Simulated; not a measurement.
Input:

```
CELL_PARAMETERS angstrom
     -1.66025     1.66025     5.64450
      1.66025    -1.66025     5.64450
      1.66025     1.66025    -5.64450
ATOMIC_POSITIONS crystal
  Nb 0.75019 0.75019 0.00000
  Nb 0.50019 0.00019 0.50000
  P  0.33244 0.33244 0.00000
  P  0.08244 0.58244 0.50000
```

Method: PBEsol, rigid bands (plane waves, PAW, scalar-relativistic). Geometry: cell and atoms relaxed with PBEsol.

Is this a good metal at this level?

No. No gap is resolved, and few carriers conduct, as in a semimetal or a zero-gap semiconductor. N(E_F) = 0.165 states/eV a cell at 300 K and the Drude plasma energy along the best axis is 1.43 eV, against 9 to 13 eV for Cu, Ag and Al at such levels.

Spin-orbit coupling is left out; it can open or close a small gap.

The crystal is NbP in its known structure (I4_1md), a Weyl semimetal once spin-orbit coupling is included.
